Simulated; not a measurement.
A (111) superlattice of 4 double layers of AlSb and 5 of InP (both in the zinc blende type), in-plane lattice that of AlSb; the cell holds Al4Sb4In5P5. The layers are 14.4 Å (AlSb) and 16.8 Å (InP) thick, and the averaged potential energy of an electron has a slope of -1.0 MV/cm × e in AlSb.

These are PBE (plane waves to 420 eV, PAW) values and carry that method's errors. No spin–orbit coupling. The superlattice comes out without a gap at this level, so electrons and holes partly screen the fields; a gapped superlattice could hold larger ones. Its k-point mesh 6×6×1, Fermi–Dirac width 0.01 eV.

**Question.** What slope does periodicity ask of InP, and what drop builds up across AlSb?

**Answer.** The potential must return over a period, so the slope in InP is −(-1.0) × 14.4 / 16.8 = +0.9 MV/cm × e if the steps at the two interfaces cancel; the supercell shows +0.9. The drop across AlSb is 0.14 eV.
